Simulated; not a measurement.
Consider ZrSe$_{2}$ in the CdI2 type structure (space group P-3m1, No. 164; a = 3.660 Å, c = 5.841 Å; layered, stacked along the Cartesian z axis; relaxed with 0.1 eV smearing).

Level of theory: PBEsol-D3(BJ), without spin-orbit coupling.

Strains are applied to the cell and any free atomic positions relax.

One change was made to it. Results:

The pressure (mean of the normal stresses, compression positive) goes from zero to 1.5 GPa; the largest internal atomic displacement is 0.027 Å; the energy grows by 3.1 meV/atom.

Task: Name the change that was made.
A) isotropic strain −1.00 %
B) isotropic strain +0.50 %
C) isotropic strain −2.00 %
D) isotropic strain −2.50 %
E) isotropic strain +2.50 %

Result: A, isotropic strain −1.00 %. For comparison, the energy relative to the base in the other runs: isotropic strain −2.50 % gives +21 meV/atom; isotropic strain −2.00 % gives +13 meV/atom; isotropic strain +2.50 % gives +17 meV/atom; isotropic strain +0.50 % gives +0.7 meV/atom.

No phonon test of stability was made. The final runs are not spin-polarised.
